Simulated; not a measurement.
## A computed series for hypothetical simple cubic Pd: response to strain

Start from Pd in the simple cubic structure (space group Pm-3m, No. 221; a = 2.567 Å; a hypothetical phase, not in the database extracts checked; relaxed with 0.1 eV smearing). Axes: x, y, z lie along the cube axes.

Strains are applied to the cell and any free atomic positions relax; under biaxial strain the out-of-plane vector relaxes too; under stress the whole cell relaxes.

The values are results of an electronic-structure code, PBEsol, PAW, cutoff 420 eV, no spin-orbit coupling, not measurements.

Notes on the quantities. energy relative to the base: free energy F; pressure: mean of the normal stresses, compression positive.

| case | energy relative to the base | pressure | shortest interatomic distance | space group |
|---|---|---|---|---|
| base | 0 meV/atom | 0.0 GPa | 2.567 Å | Pm-3m (No. 221) |
| biaxial strain +1.25 %, plane normal [111], relaxed out of plane | -2.1 meV/atom | 1.1 GPa | 2.561 Å | R-3m (No. 166) |
| isotropic strain −5.25 % | +0.244 eV/atom | 36.6 GPa | 2.432 Å | Pm-3m (No. 221) |
| isotropic strain +3.40 % | +70 meV/atom | -11.3 GPa | 2.654 Å | Pm-3m (No. 221) |
| uniaxial strain ε_xx = +1.41 % | +3.6 meV/atom | -1.9 GPa | 2.567 Å | P4/mmm (No. 123) |
| uniaxial strain ε_zz = −2.49 % | +13 meV/atom | 4.2 GPa | 2.503 Å | P4/mmm (No. 123) |
| uniaxial stress, 5 GPa tension along x | +4.2 meV/atom | – | 2.563 Å | P4/mmm (No. 123) |

Stability under load was not tested beyond the relaxation. The final runs are not spin-polarised. Under biaxial strain +1.25 %, plane normal [111], relaxed out of plane the cell ends below the base's energy or with stress of the wrong sign: the atoms slid into a distortion or the cell is elastically unstable, so the base is not a stable minimum at this level. Pd lies near a magnetic instability that expansion can trigger; it was not tested. Pd has a high density of states at the Fermi level and may be magnetic at this level.
